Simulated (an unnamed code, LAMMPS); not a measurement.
Crystalline Si, 1000 atoms, one frame of classical dynamics at 1400 K, cell scaled from the potential's lattice parameter to the PBE one and held. Cell 27.35 × 27.35 × 27.35 Å, Si1000, 1000 atoms. Prepared with modified Tersoff potential of Kumagai et al. (Si.tersoff.mod) in LAMMPS: 30 ps at 1400 K at fixed volume, last frame. 

Basis: localised support functions (accuracy medium) on a full density matrix. k-points: zone centre alone; occupations: Fermi-Dirac, 0.12 eV; spin polarisation not allowed. No spin-orbit coupling.

Question: Estimate the energy, gap and bonding that PBE, support functions at accuracy medium on the grid of 420 eV (unnamed code) returns for this input.

Answer: 
- energy of this one frame (with the electrons' smearing term) over the static perfect crystal, per atom = 0.155 eV/atom
- electronic character of the cell = no gap resolved at this smearing
- coordination (neighbours within 2.742 Å) = 1.6 % 3-fold, 98.4 % 4-fold
- Si-Si bonds, mean ± spread = 2.384 ± 0.102 Å
- bond angles, mean ± spread = 109.2° ± 7.2°
- pressure (static part) = 0.34 GPa
